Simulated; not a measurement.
Gap of zinc blende MgSe, (111) cell, strained to MgS (MgSe held in this type, which need not be the stable form; held in plane at the PBE lattice of zinc blende MgS, not of its stable rock salt form), on one geometry relaxed at PBE.

Values marked by level come from r2SCAN (plane waves to 500 eV, PAW); HSE06 (plane waves to 420 eV, PAW). Geometries and values that name no level are of the first. Scalar-relativistic, without spin–orbit coupling. Its k-point mesh 9×9×3, Fermi–Dirac width 0.01 eV. HSE06 ran on meshes of its own (6×6×2); its edges and gaps are taken over the mesh and over extra points off it, mostly where PBE has its edges.

```
level   gap (eV)
------  --------
r2SCAN       [?]
HSE06       3.42
```

### Question
What belongs in the gaps?

### Answer

- r2SCAN, gap (eV): 3.13
